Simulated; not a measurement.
# Habitual settings against a tight run: a (101) slab of HfGeSe (cut from a parent of space group no. 129; 12 atoms in the cell)

Self-consistent single point.

```
HfGeSe
1.0
    3.70071     0.00000     0.00000
    0.00000     9.00884     0.00000
    0.00000     0.00000    17.88100
Hf Ge Se
4 4 4
Cartesian
  1.85035   5.33648   7.21901
  0.00000   0.98603   7.28830
  1.85035   3.81628  10.59270
  0.00000   8.47467  10.66199
  0.00000   7.28562   8.09711
  1.85035   8.04572   6.41020
  0.00000   5.76542  11.47080
  1.85035   6.52552   9.78389
  0.00000   3.69175   8.50730
  1.85035   2.63076   6.00001
  0.00000   2.17154  11.88099
  1.85035   1.11056   9.37370
```

Computed with PBE, PAW files (plane waves).

Base settings: basis.ecutwfc = 420 eV; kpoints.mp_grid.grid = 7 3 1; hamiltonian.xc = pbe; hamiltonian.pseudopotentials = {kind: paw} (the program's default PAW files); scf.occupations.method = methfessel_paxton; scf.occupations.width = 0.272 eV; efield.axis = 3; efield.dipole_correction = true.

Tight run (finer mesh or higher cutoff; not a proven limit): basis.ecutwfc: 420 eV → 590 eV; kpoints.mp_grid.grid: 7 3 1 → 10 5 1; scf.convergence.dr2_threshold: default (1e-07 eV) → 1e-09 eV. It gave Fermi level (on the code's own zero) 2.70 eV; largest force (vector length) 1.423 eV/Å.

Quick runs, as changes from the base:
- A: the base itself
- B: basis.ecutwfc: 420 eV → 250 eV; kpoints.mp_grid.grid: 7 3 1 → 3 3 1
- C: basis.ecutwfc: 420 eV → 295 eV; kpoints.mp_grid.grid: 7 3 1 → 4 4 1; scf.convergence.dr2_threshold: default (1e-07 eV) → 0.0001 eV
- D: basis.ecutwfc: 420 eV → 335 eV; kpoints.mp_grid.grid: 7 3 1 → 6 6 1; scf.occupations.method: methfessel_paxton → gaussian; scf.occupations.width: 0.272 eV → 0.2 eV; scf.convergence.dr2_threshold: default (1e-07 eV) → 0.001 eV
- E: basis.ecutwfc: 420 eV → 250 eV; kpoints.mp_grid.grid: 7 3 1 → 1 1 1; hamiltonian.xc: pbe → lda; scf.convergence.dr2_threshold: default (1e-07 eV) → 0.0001 eV [LDA (PW92)]
- F: basis.ecutwfc: 420 eV → 335 eV; kpoints.mp_grid.grid: 7 3 1 → 2 2 1

Energies are extrapolated to zero smearing width, which holds to low order in the width alone.

Dashes: time of B, C, E, F, under 30 s; energy of E, another energy zero.

† marks runs with another functional, U, potentials or spin treatment: their distance from the tight run is not a convergence error alone.

The count of work is k-points × plane waves × bands × iterations; it is no time. Core times come from one kind of shared machine and are given to one figure; runs under 30 s give none.

The starting cell comes from a database of computed structures (which also holds hypothetical and non-ambient phases and stackings), without a prior relaxation at this level. The slab is cut from that crystal, and its faces are unrelaxed. Its lattice was rescaled in the plane by a random factor within 2.5 % of one. Spin polarisation is off, though cut faces can carry moments; the slab shows no gap. In the base run, forces exceed 1 eV/Å.

```csv
run,energy less tight (meV/atom),largest miss in a force vector (eV/Å),count of work / tight,core time / tight (rough)
A,5.0,0.064,0.21,0.2
B,622.7,0.165,0.053,–
C,71.0,0.156,0.10,–
D,15.1,0.166,0.19,0.3
E†,–,1.504,0.0098,–
F,93.7,0.318,0.082,–
```

Among the runs at the tight run's level, the energy misses run from 5.0 to 622.7 meV/atom.

Keys are those of the program.
